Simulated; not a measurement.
## Cu3SbSe4: response to strain

Take Cu$_{3}$SbSe$_{4}$ (space group I-42m, No. 121) as the base.

```xyz
8
Lattice="-2.8136 2.8136 5.5919 2.8136 -2.8136 5.5919 2.8136 2.8136 -5.5919" Properties=species:S:1:pos:R:3 pbc="T T T"
Cu     0.0000     0.0000     5.5919
Sb     0.0000     0.0000     0.0000
Se     1.2949     1.2949     4.0787
Se     1.2949    -1.2949     7.1050
Se     1.5187     1.5187    -1.5131
Se    -1.2949     1.2949     7.1050
Cu     0.0000     2.8136     2.7959
Cu     2.8136     0.0000     2.7959
```

Cartesian axes are those of the cell as printed.

Strains are applied to the cell and any free atomic positions relax; under biaxial strain the out-of-plane vector relaxes too.

Computed with PBEsol (plane waves to 420 eV, PAW, spin-orbit coupling left out).

Notes on the quantities. energy relative to the base: free energy F; pressure: mean of the normal stresses, compression positive.

| case | energy relative to the base | pressure | shortest interatomic distance |
|---|---|---|---|
| base | 0 meV/atom | 0.0 GPa | 237.3 pm |
| biaxial strain −3.00 %, plane normal [001], relaxed out of plane | +8.6 meV/atom | 1.4 GPa | 235.9 pm |
| biaxial strain −2.25 %, plane normal [001], relaxed out of plane | +4.8 meV/atom | 1.0 GPa | 236.2 pm |
| biaxial strain −1.50 %, plane normal [001], relaxed out of plane | … | … | … |
| biaxial strain −0.75 %, plane normal [001], relaxed out of plane | +0.5 meV/atom | 0.3 GPa | 236.9 pm |

**Question.** What belongs in the blanks?

**Answer.** 
- biaxial strain −1.50 %, plane normal [001], relaxed out of plane, energy relative to the base: +2.1 meV/atom
- biaxial strain −1.50 %, plane normal [001], relaxed out of plane, pressure: 0.7 GPa
- biaxial strain −1.50 %, plane normal [001], relaxed out of plane, shortest interatomic distance: 236.5 pm

All cells were run on 12×12×12 k-meshes. PBEsol gives the base overlapping bands and no gap, whereas real Cu$_{3}$SbSe$_{4}$ is a narrow-gap semiconductor. Whether these cells are dynamically stable was not tested. The final runs are not spin-polarised.

The program is a quantum-chemistry and plane-wave code.
